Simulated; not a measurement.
Functionals compared on F on the 1x1 (10-10) surface of wurtzite ZnO (cut with top plane O + Zn), one in a 2x1 cell, started at the site 'over O at depth 0.9 Å', in the program (plane waves, PAW). The structure was relaxed with PBE; the other rows are single points on it, each with its references at the same level. Cutoff 420 eV (500 eV for r2SCAN). The points keep PBE's geometry, so the relaxation of a polaron and the settling of charge on one site are left out.

Set-up: 33 atoms, 9.4 Å thick at the start under the adsorbate (thin: gaps and levels are the slab's own); mesh 3x4x1; 0.01 eV smearing; dipole correction on; 16 atoms held, the rest relaxed; start symmetry kept, larger cells not searched; spin-polarised, ending with about 0.5 μB a cell, a value that depends on the mesh; orders that need a larger cell were not tried, no spin-orbit, no U, no dispersion correction. The slab shows no gap on its mesh. At the end it is bonded to 2 Zn. In PBE it is, or lies within 0.03 eV of, the lowest of the starts that converged. These notes are the PBE run's. RPBE: The program's check for a lower electronic state was not made. r2SCAN: The program's check for a lower electronic state was not made. Adsorption energies are against ½ F2(g). A negative adsorption energy means that the adsorbate is more stable on the surface than in its reference.

| functional | adsorption energy (eV) | work function of the top face (eV) | rough cost of the single point |
|---|---|---|---|
| PBE | -1.54 | 7.30 | – |
| RPBE | [?] | [?] | roughly 5 core-minutes |
| r2SCAN | -1.64 | 7.56 | about 11 core-minutes (a rough figure) |

Problem. What belongs in the gaps?

Solution. 
- RPBE, adsorption energy (eV): -1.48
- RPBE, work function of the top face (eV): 7.14

The program is a quantum-chemistry and plane-wave code.
